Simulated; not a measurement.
**Response to strain in ZnS**

Start from ZnS in the zinc blende structure (space group F-43m, No. 216; a = 5.443 Å). Axes: x, y, z lie along the cube axes.

Strains are applied to the cell and any free atomic positions relax.

Calculations: PBE, no spin-orbit coupling.

Candidates:
(a) tensor shear ε_xy = +0.86 %
(b) tensor shear ε_xy = +0.29 %
(c) tensor shear ε_xy = +1.71 %

Notes on the quantities. energy relative to the base: free energy F.

Question: Order them by energy relative to the base, lowest first.

Answer: (b) tensor shear ε_xy = +0.29 % (+0.1 meV/atom), (a) tensor shear ε_xy = +0.86 % (+0.9 meV/atom), (c) tensor shear ε_xy = +1.71 % (+3.4 meV/atom)

Whether these cells are dynamically stable was not tested.
